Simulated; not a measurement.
A computed series for C: element substitutions

Take C in the diamond structure (space group Fd-3m, No. 227; a = 3.560 Å) as the base.

Each row replaces one element on all its sites; cell and atoms are relaxed.

The values are results of Kohn–Sham DFT with the r2SCAN functional, run with PAW and 500 eV plane waves, no spin-orbit coupling, not measurements.

Candidates:
(a) C → B
(b) C → Ru
(c) C → Mo

Before the change:

| Item | Result |
|---|---|
| Lattice parameter a | 3.560 Å |

Order them by lattice parameter a, lowest first.

(a) C → B (4.054 Å), (b) C → Ru (5.413 Å), (c) C → Mo (5.649 Å)

Whether these cells are dynamically stable was not tested. As relaxed here, B, Ru and Mo are hypothetical phases, not in the database extracts checked. The final runs are not spin-polarised.
